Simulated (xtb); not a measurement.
xtb 6.7.1, GFN2-xTB: Ni(Br)(SH)(dme) (C[O]1CC[O](C)->[Ni]<-1([SH])[Br]), charge 0, multiplicity 3, 20 atoms. The geometry is a generated start, not checked to be a minimum at this level.

```json
{
  "run_flags": "--grad",
  "method": "GFN2-xTB",
  "--acc": "1 (default)",
  "--etemp (K)": "300 (default)",
  "basis_functions": "65",
  "valence_electrons": "62"
}
```

```xyz
20

Ni     1.6416     0.2470     0.3202
Br     2.2444    -1.7141     1.0476
S      2.9658     1.9393     0.4285
H      3.8103     1.4922    -0.5001
C     -0.7482     0.2428     2.5176
O     -0.4153     0.5895     1.1853
C     -1.3813     0.1716     0.2388
C     -0.8869     0.6167    -1.1402
O      0.3648     0.0357    -1.4653
C      0.2710    -1.2295    -2.1028
H      0.0514     0.6271     3.1478
H     -0.8158    -0.8445     2.6354
H     -1.7011     0.7029     2.8013
H     -2.3521     0.6355     0.4565
H     -1.4915    -0.9221     0.2753
H     -0.7177     1.6998    -1.1193
H     -1.6310     0.3719    -1.9080
H     -0.2323    -1.9704    -1.4753
H      1.2903    -1.5630    -2.2910
H     -0.2663    -1.1283    -3.0524
```

Charge 0 and multiplicity 3 are set for this test and not shown to be the ground state. GFN-xTB has no spin term: --uhf 2 sets the occupations alone.

One run each on 1 thread. Values of broydamp tried: 0.02, 0.05, 0.1, 0.2, 0.4 (default), 0.6, 0.8, 1.

Problem. Which value of broydamp needs the fewest SCC iterations, and what happens away from it?

Solution. Fewest SCC iterations, within one of each other: 0.4 (default) with 17, 0.6 with 18. The count rises to 36 at 0.02. All converge to one solution.

```csv
broydamp,SCC iterations,end
0.02,36,same solution
0.05,33,same solution
0.1,27,same solution
0.2,22,same solution
0.4 (default),17,same solution
0.6,18,same solution
0.8,20,same solution
1,23,same solution
```
